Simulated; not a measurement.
MgSe (Fm-3m), PBE with spin-orbit coupling, rigid bands run with an electronic-structure code: Condition of this run: functional PBE, cell relaxed with it. band gap 1.64 eV, N_c = 1.28e19 cm⁻³ and N_v = 5.43e19 cm⁻³ at 300 K, conductivity masses of 0.295 mₑ (electrons) and 1.01 mₑ (holes). Take k_BT = 0.02585 eV.

Problem. What built-in voltage has an abrupt junction with N_A = 1e17 and N_D = 1e18 cm⁻³, all dopants ionised?

Solution. V_bi = E_g/e − (k_BT/e) ln(N_c N_v/(N_A N_D)) = 1.64 − 0.02585 × 8.85 = 1.41 V. It follows the computed gap one for one.

Problem. Find the intrinsic carrier density and the intrinsic Fermi level.

Solution. n_i = √(N_c N_v) exp(−E_g/2k_BT) = 2.64e19 × exp(−31.72) = 4.4e5 cm⁻³. The level lies (k_BT/2) ln(N_v/N_c) = 19 meV from mid-gap (positive towards the conduction band). Each 0.1 eV added to the gap lowers n_i by a factor of 6.9.

Problem. What thermal injection velocity √(2k_BT/πm) limits a ballistic channel?

Solution. 9.91e6 cm/s for electrons and 5.35e6 cm/s for holes, a ratio of √(m_h/m_e) = 1.85, for dilute carriers.

Rigid, parabolic bands with the computed gap; masses take one relaxation time for all states.
